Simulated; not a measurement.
Subject: the energy of the reaction as written. Reaction: 1/4 cell B + 1/2 H2 (gas) → cell A. Negative: the products are lower in energy.

Cell A: a slab of Co (hcp, P6₃/mmc) cut along (0001), 6 atoms, hexagonal cell of 2.49 Å (5.4 Å²), symmetry P3m1 within 0.02 Å, 8.9 Å thick under 16 Å of vacuum, in-plane vectors held at the crystal's; planes from bottom to top: Co × 5 | H, its two faces unlike (dipole correction applied); added, foreign or displaced atoms, above the top plane: H bound to 3 Co at 1.70 Å; spin state with PBE: parallel moments, net moment 7.9 μB a cell, k-point mesh 21×21×1.
```xyz
6
Lattice="2.4933 0.0000 0.0000 1.2467 2.1593 0.0000 0.0000 0.0000 24.6637" Properties=species:S:1:pos:R:3 pbc="T T T"
Co     0.0000     0.0000     7.9836
Co     2.4933     1.4395     9.9421
Co     0.0000     0.0000    11.9841
Co     2.4933     1.4395    13.9899
Co     0.0000     0.0000    15.9943
H      1.2467     0.7198    16.8963
```

Cell B: a slab of Co (hcp, P6₃/mmc) cut along (0001), 20 atoms, hexagonal cell of 4.99 Å (21.5 Å²), symmetry P-6m2 within 0.02 Å, 8.0 Å thick under 16 Å of vacuum, in-plane vectors held at the crystal's; planes from bottom to top: Co4 × 5; all atoms within 0.5 Å of the crystal's sites, so no reconstruction; spin state with PBE: parallel moments, net moment 33.3 μB a cell, k-point mesh 11×11×1.
```
CELL_PARAMETERS angstrom
      4.98667     0.00000     0.00000
      2.49334     4.31858     0.00000
      0.00000     0.00000    24.05066
ATOMIC_POSITIONS crystal
  Co 0.00000 0.00000 0.33385
  Co 0.50000 0.00000 0.33385
  Co 0.00000 0.50000 0.33385
  Co 0.50000 0.50000 0.33385
  Co 0.83333 0.33333 0.41549
  Co 0.33333 0.33333 0.41549
  Co 0.83333 0.83333 0.41549
  Co 0.33333 0.83333 0.41549
  Co 0.00000 0.00000 0.50000
  Co 0.50000 0.00000 0.50000
  Co 0.00000 0.50000 0.50000
  Co 0.50000 0.50000 0.50000
  Co 0.83333 0.33333 0.58451
  Co 0.33333 0.33333 0.58451
  Co 0.83333 0.83333 0.58451
  Co 0.33333 0.83333 0.58451
  Co 0.00000 0.00000 0.66615
  Co 0.50000 0.00000 0.66615
  Co 0.00000 0.50000 0.66615
  Co 0.50000 0.50000 0.66615
```

Reference: an isolated H2 molecule (singlet) in a box of 11 × 11 × 13 Å.

Computed with an electronic-structure code (plane waves, PAW), the program's default PAW set, cutoff 420 eV. The structures are at rest with PBE, within the held lattices. Neutral cells; Fermi-Dirac smearing of at most 0.10 eV in the solids, energies taken to zero width. Larger cells are relaxed from a start prepared with the learned potential CHGNet till forces fall under 0.03 eV/Å, which some starts already meet. A dispersion term (D3(BJ), or D4 for r2SCAN) was computed beside these levels and is taken off wherever the name lacks it. Space groups of crystals are read within 0.01 Å. No zero-point or thermal terms. Cells are local rest points, mostly with their start's symmetry. Spin states are those reached from the starting moments, not proven ground states. Values are for these cell sizes. The cells' k-point meshes differ in density, so the last digit is unsettled. Cell A has symmetry P3m1 within 0.02 Å and got no random move, so less symmetric positions, which may lie lower, weren't tried.

Task: What value does PBE give?

Result: -0.50 eV, for 1/4 cell B + 1/2 H2 (gas) → cell A.

The program is an electronic-structure code.
